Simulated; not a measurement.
# ZnCu2GeS4 (I-42m, No. 121, 8 atoms in the cell; start mp-6408)

The numbers are results of PBEsol (plane waves, PAW), not measurements.

Numerical settings: plane-wave cutoff 500 eV, 10×10×10 k mesh, Fermi–Dirac smearing 0.05 eV, no spin polarisation, scalar-relativistic PAW data made under PBE.

Cell (relaxed at this level):

```
Cu2ZnGeS4
1.0
   -2.62761     2.62761     5.26548
    2.62761    -2.62761     5.26548
    2.62761     2.62761    -5.26548
Zn Cu Ge S
1 2 1 4
Cartesian
  0.00000   0.00000   0.00000
  2.62761   0.00000   2.63274
  0.00000   2.62761   2.63274
  0.00000   0.00000   5.26548
  1.28244   1.28244   6.62146
  1.28244  -1.28244   3.90951
  1.34518   1.34518   1.35597
 -1.28244   1.28244   3.90951
```

| Quantity | Result |
|---|---|
| band gap | 0.40 eV (on the SCF k mesh) |

Note: the relaxation could not lower the start's symmetry, so the cell can be a saddle point above a distorted one.

Spin–orbit coupling is not included.

Computed values are for the static lattice.

A start named mp-… is a Materials Project structure, which need not be a measured phase.
